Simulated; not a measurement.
KCrF₃ (Pm-3m, No. 221; start mp-566131), treated with PBEsol (PAW).

Numerical settings: plane-wave cutoff 500 eV, 10×10×10 k mesh, Fermi–Dirac smearing 0.05 eV, spin-polarised start, scalar-relativistic PAW data made under PBE.

Cell (relaxed at this level):

```
CELL_PARAMETERS angstrom
      4.12194     0.00000     0.00000
      0.00000     4.12194     0.00000
      0.00000     0.00000     4.12225
ATOMIC_POSITIONS crystal
  K  0.50000 0.50000 0.50000
  Cr 0.00000 0.00000 0.00000
  F  0.00000 0.00000 0.50000
  F  0.00000 0.50000 0.00000
  F  0.50000 0.00000 0.00000
```

Give the computed magnetic moment (largest site, within a sphere).


magnetic moment (largest site, within a sphere): 3.17 μB

Note: the magnetic order was assumed, not searched for or taken from measurement; the relaxation could not lower the start's symmetry, so the cell can be a saddle point above a distorted one.

Moments are spin moments.

A start named mp-… is a Materials Project structure, which can be a computed phase never made.

The program is an electronic-structure code.
